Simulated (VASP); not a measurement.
# CaO: transverse stress against strain

CaO (rock salt, Fm-3m, 13.140 Å³/atom and stress up to 0.13 GPa in the relaxed cell, cube axes along x, y and z) under an equal strain ε along x and y, with z held. LDA in VASP (plane waves, PAW), 600 eV, 12×12×12 Γ-centred mesh, Gaussian smearing 0.05 eV; ions are relaxed, or left where forces stay under 0.02 eV/Å, within the symmetry of each cell. Against the start cell, which lies near the measured one, the relaxed cell differs by -5.5 % in volume; the values below rest on it. Stress is positive for a compressed cell.

Here s stands for strain and y for stress zz.

| strain (%) | stress zz (GPa) |
|---|---|
| -3.00 | ? |
| -1.50 | 1.80 |
| -1.00 | 1.14 |
| -0.50 | 0.50 |
| 0.00 | -0.13 |
| 0.50 | -0.75 |
| 1.00 | -1.35 |
| 1.50 | -1.94 |

Taking a straight line for y over the 7 complete rows: Means: s 0, y -0.104. About the means, the sum of products is -8.7250 and the sum of squares of s is 7.0000; the slope is their ratio. Least squares gives y = -0.104 - 1.2464·s. Residuals (row less fit): 0.034, -0.002, -0.019, -0.026, -0.023, 0.000, 0.034; standard error 0.028 (degrees of freedom: 5). The slope gives the elastic constant 2C12 = 125 ± 1 GPa (± standard error of the fit, which holds the terms cut off).

**Question.** Estimate the missing y (s = -3.00); what did the run itself give?

**Answer.** y = -0.104 - 1.2464 × (-3.0) = 3.635 GPa. The calculation gives 3.86 GPa, 0.225 GPa above the prediction (3.9 % of the range of y in the table). The row lies outside the fitted rows, so this is an extrapolation. From the scatter of the fitted rows alone, a prediction at this place has a standard error of 0.043 GPa, so the miss is 5.2 times that.

A polynomial of degree 2 through the 12 other runs of the series gives 3.85 there, so most of the miss is curvature that the fit leaves out. Rows are the converged runs of the series near zero and its far end, less any whose ions stayed unrelaxed beside relaxed ones; series whose fitted rows scatter by over a few per cent of the range, as at a crossing or softening among them, aren't shown in this form. Most that stay on the fit to the last digits aren't either.
